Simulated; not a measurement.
## tetragonal ZrO2 (0 0 1) on alpha cristobalite (0 0 1), 1 Ge on Zr sites at each interface, 2 anions of the cut taken off so that formal charges cancel (film strained to the substrate, faces as cut)

A periodic stack without vacuum, tetragonal ZrO2 (0 0 1) on alpha cristobalite (0 0 1), 1 Ge on Zr sites at each interface, 2 anions of the cut taken off so that formal charges cancel (film strained to the substrate, faces as cut): substrate slab Si8O14, film Ge2Zr8O22, surface cells [[0, 1], [-1, 0]] and [[-1, 1], [-1, -1]], film strained by -0.7 and -0.7 %, faces Si/Si and O/O as cut (like faces can put a slab off its formula).

The start was prepared with a machine-learned potential, and the result is one local minimum, with the in-plane cell held and forces under 0.04 eV/Å; the film can end far from its bulk form.

All values below come from PBE (plane waves to 420 eV, PAW). Spin–orbit coupling is left out; the runs are not spin-polarised; PBE gaps are too small against experiment. Its k-point mesh 5×5×1, Fermi–Dirac width 0.05 eV.

The interface area is 25.8 Å² and the period comes out as 28.36 Å. The gaps between the outermost planes at the two interfaces comes out as 0.92 and 0.70 Å and the O–Si contacts across the interfaces within 1.22 times the sum of covalent radii comes out as 4, mean 1.65 Å. The Si–Zr contacts across the interfaces within 1.22 times the sum of covalent radii comes out as 1, mean 3.31 Å.

```
CELL_PARAMETERS angstrom
      5.08309    -0.00054    -0.01341
      0.00077     5.07291     0.35280
     -0.93272     2.04664    28.57460
ATOMIC_POSITIONS crystal
  Si 0.26935 0.41528 0.13959
  Si 0.82973 0.98815 0.01157
  Si 0.76344 0.44681 0.07490
  Si 0.29410 0.85988 0.20457
  O  0.37028 0.63617 0.17187
  O  0.49606 0.37234 0.10288
  O  0.70922 0.70557 0.03500
  O  0.99921 0.51960 0.11068
  O  0.20703 0.13552 0.17197
  O  0.84433 0.19017 0.05065
  Si 0.33207 0.21355 0.39770
  Si 0.80647 0.80528 0.26939
  Si 0.81640 0.25320 0.33389
  Si 0.36535 0.66430 0.46064
  O  0.44598 0.45954 0.42404
  O  0.56890 0.13745 0.36506
  O  0.72647 0.52766 0.30096
  O  0.06953 0.31950 0.36656
  O  0.04956 0.74934 0.23665
  O  0.24158 0.94051 0.43123
  O  0.55024 0.91761 0.23709
  O  0.90002 0.02771 0.30205
  Ge 0.68894 0.61755 0.54835
  Zr 0.12820 0.21664 0.55640
  Zr 0.63660 0.16556 0.64892
  Zr 0.16374 0.66604 0.63993
  O  0.59518 0.79578 0.49294
  O  0.75454 0.29156 0.53567
  O  0.37697 0.97719 0.60753
  O  0.97200 0.33175 0.61743
  O  0.19330 0.48205 0.49939
  O  0.95295 0.81139 0.56988
  O  0.44488 0.49034 0.59140
  Zr 0.65783 0.58891 0.73636
  Zr 0.17822 0.09824 0.74157
  Zr 0.73569 0.97660 0.82939
  Zr 0.25187 0.44171 0.83847
  O  0.38676 0.86558 0.70161
  O  0.87364 0.30830 0.70720
  O  0.45792 0.74210 0.79888
  O  0.97675 0.27201 0.79850
  O  0.85144 0.81853 0.66975
  O  0.38505 0.38311 0.68551
  O  0.92246 0.81164 0.76784
  O  0.46902 0.27256 0.77891
  Ge 0.75496 0.36505 0.92635
  Zr 0.20994 0.86058 0.92606
  O  0.48984 0.57650 0.90129
  O  0.95346 0.18148 0.89058
  O  0.11269 0.98266 0.98695
  O  0.01757 0.72472 0.86292
  O  0.44421 0.10518 0.87078
  O  0.97968 0.55862 0.95343
  O  0.61545 0.10157 0.96686
```
